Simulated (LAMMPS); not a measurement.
Liquid films of Si at 2280 K.

Models:
- MEAM AlSiMgCuFe.meam: classical MD, pair style meam, file AlSiMgCuFe.meam (LAMMPS); Jelinek, Groh, Horstemeyer, Houze, Kim, Wagner, Moitra and Baskes, Phys Rev B, 85, 245102 (2012)
- MEAM Si_1.meam.spline: classical MD, pair style meam/spline, file Si_1.meam.spline (LAMMPS); Lenosky, Sadigh, Alonso, Bulatov, de la Rubia, Kim, Voter and Kress, Modell Simul Mater Sci Eng, 8, 825 (2000)
- MEAM Si_2.meam.spline: classical MD, pair style meam/spline, file Si_2.meam.spline (LAMMPS); Du, Lenosky, Hennig, Goedecker, Wilkins, Phys Stat Sol, 248, 2050 (2011)
- MEAM library.meam-Si: classical MD, pair style meam, file library.meam (library.meam-Si) (LAMMPS); Baskes, Phys Rev B, 46, 2727-2742 (1992)
- Si.edip: classical MD, pair style edip, file Si.edip (LAMMPS); Justo, Bazant, Kaxiras, Bulatov and Yip, Phys Rev B, 58, 2539 (1998)
- Si.sw: classical MD, pair style sw, file Si.sw (LAMMPS); Stillinger and Weber,  Phys Rev B, 31, 5262, (1985)
- Si.tersoff.mod: classical MD, pair style tersoff/mod, file Si.tersoff.mod (LAMMPS); Kumagai, Izumi, Hara and Sakai, Comp Mat Sci, 39, 457 (2007)
- Si.tersoff.modc: classical MD, pair style tersoff/mod/c, file Si.tersoff.modc (LAMMPS)
- SiCGe.tersoff-Si(D)-Ge: classical MD, pair style tersoff, file SiCGe.tersoff (SiCGe.tersoff-Si(D)-Ge) (LAMMPS); Tersoff, Phys Rev B, 39, 5566 (1989)
- SiC_1994.tersoff: classical MD, pair style tersoff, file SiC_1994.tersoff (LAMMPS); Tersoff, Phys Rev B, 49, 16349 (1994)
- SiC_Erhart-Albe.tersoff: classical MD, pair style tersoff, file SiC_Erhart-Albe.tersoff (LAMMPS); Erhart and Albe, Phys Rev B, 71, 035211 (2005)

```json
[
 {"potential": "Si.edip", "surface tension": "0.25 ± 0.01 N/m", "excess energy": "0.25 J/m²", "rough cost (ms per atom and simulated ps)": "1 to 3"},
 {"potential": "MEAM AlSiMgCuFe.meam", "surface tension": "0.33 ± 0.01 N/m", "excess energy": "0.69 J/m²", "rough cost (ms per atom and simulated ps)": "3 to 10"},
 {"potential": "MEAM Si_1.meam.spline", "surface tension": "0.78 ± 0.02 N/m", "excess energy": "1.1 J/m²", "rough cost (ms per atom and simulated ps)": "3 to 10"},
 {"potential": "MEAM Si_2.meam.spline", "surface tension": "0.46 ± 0.02 N/m", "excess energy": "0.61 J/m²", "rough cost (ms per atom and simulated ps)": "10 to 30"},
 {"potential": "MEAM library.meam-Si", "surface tension": "0.71 ± 0.02 N/m", "excess energy": "1.0 J/m²", "rough cost (ms per atom and simulated ps)": "3 to 10"},
 {"potential": "Si.sw", "surface tension": "0.76 ± 0.02 N/m", "excess energy": "1.1 J/m²", "rough cost (ms per atom and simulated ps)": "1 to 3"},
 {"potential": "Si.tersoff.mod", "surface tension": "0.49 ± 0.02 N/m", "excess energy": "0.69 J/m²", "rough cost (ms per atom and simulated ps)": "10 to 30"},
 {"potential": "Si.tersoff.modc", "surface tension": "0.49 ± 0.03 N/m", "excess energy": "0.65 J/m²", "rough cost (ms per atom and simulated ps)": "3 to 10"},
 {"potential": "SiCGe.tersoff-Si(D)-Ge", "surface tension": "0.73 ± 0.09 N/m", "excess energy": "0.51 J/m²", "rough cost (ms per atom and simulated ps)": "3 to 10"},
 {"potential": "SiC_1994.tersoff", "surface tension": "0.54 ± 0.07 N/m", "excess energy": "0.62 J/m²", "rough cost (ms per atom and simulated ps)": "1 to 3"},
 {"potential": "SiC_Erhart-Albe.tersoff", "surface tension": "0.41 ± 0.03 N/m", "excess energy": "0.85 J/m²", "rough cost (ms per atom and simulated ps)": "1 to 3"}
]
```

Costs are rough: whole-run CPU time with set-up and analysis, from shared machines, in bands a factor of about three wide.

Caution: the potential MEAM library.meam-Si is a first-neighbour MEAM set with a 4 Å cutoff, used here without a parameter file and away from the static properties it was fitted to.

Caution (row SiC_Erhart-Albe.tersoff): this liquid lies under the melting point of about 2580 K that SiC_Erhart-Albe.tersoff gives, so it is undercooled.

Caution (rows SiCGe.tersoff-Si(D)-Ge and SiC_1994.tersoff): both files hold essentially the same Tersoff parameters for pure silicon, so the difference between these rows is sampling scatter, not a difference of models. This silicon also melts above 2280 K, so both liquids are undercooled.

The ± values are statistical; the model's systematic error is not in them.
